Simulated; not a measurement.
Consider SiS2 (space group Ibam, No. 72; made of chains).

```
CELL_PARAMETERS angstrom
     -3.00927     4.69776     2.77242
      3.00927    -4.69776     2.77242
      3.00927     4.69776    -2.77242
ATOMIC_POSITIONS crystal
  S  0.87944 0.80541 0.68485
  S  0.37944 0.69459 0.07403
  S  0.62056 0.30541 0.92597
  S  0.12056 0.19459 0.31515
  Si 0.75000 0.75000 0.00000
  Si 0.25000 0.25000 0.00000
```

Cartesian axes are those of the cell as printed.

Calculations: plane-wave PAW DFT at the PBEsol level (unnamed code 420 eV), no spin-orbit coupling.

Base values:

| Property | Value |
|---|---|
| Band gap | 2.80 eV |
| Gap character | indirect, Σ₀–Γ (11 % along) → G₀–X (50 % along) |
| Smallest direct gap | 2.94 eV |

Perturbation: uniaxial strain ε_yy = +0.32 %, all other strain components held at zero; the atoms relax in the strained cell.

Problem. How does this affect the band gap, stress, gap character and smallest direct gap?

Solution. The band gap hardly moves (2.80 eV against 2.81 eV); the stress (xx, yy, zz, yz, xz, xy; compression positive) is (0.00, -0.01, -0.01, 0.00, 0.00, 0.00) GPa; the gap character remains indirect, Σ₀–Γ (11 % along) → G₀–X (50 % along); the smallest direct gap rises by 0.01 eV, from 2.94 eV to 2.95 eV.

No phonon test of stability was made. No dispersion term is included in the PBEsol runs.
